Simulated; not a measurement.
For ZrTa (model structure, P4/mmm, No. 123, 2 atoms in the cell), PBE (plane waves, PAW) gives:

| Property | Result |
|---|---|
| lattice parameter a | 2.911 Å |
| c axis length | 4.846 Å |
| bulk modulus | 128 GPa |
| cohesive energy | 6.96 eV/atom |

Q: What does r²SCAN (plane waves, PAW) give for the same quantities?

A: 
- lattice constant a: 2.919 Å (increases by 0.3 %)
- lattice parameter c: 4.805 Å (drops by 0.8 %)
- bulk modulus: 132 GPa (goes up by 3.1 %)
- cohesive energy: 6.59 eV/atom (decreases by 0.37 eV/atom)

Changes are worked out from the printed values.

Unless a cell is named, each level is at its own relaxed cell (PBE 20.54, r²SCAN 20.47 Å³/atom).

Levels without +SOC leave out spin–orbit coupling, which shifts energies and cells of such heavy elements.

Caveats: the bulk modulus is −V dP/dV from two relaxed cells at ±2 % in volume (PBE, r²SCAN). The program's density-functional and Hartree–Fock values are scalar-relativistic unless marked +SOC, with PAW data made under PBE.

A model structure was made by putting elements into a prototype or built by hand; it is no filed structure, need not be a known phase, and can be a saddle point held by its symmetry.
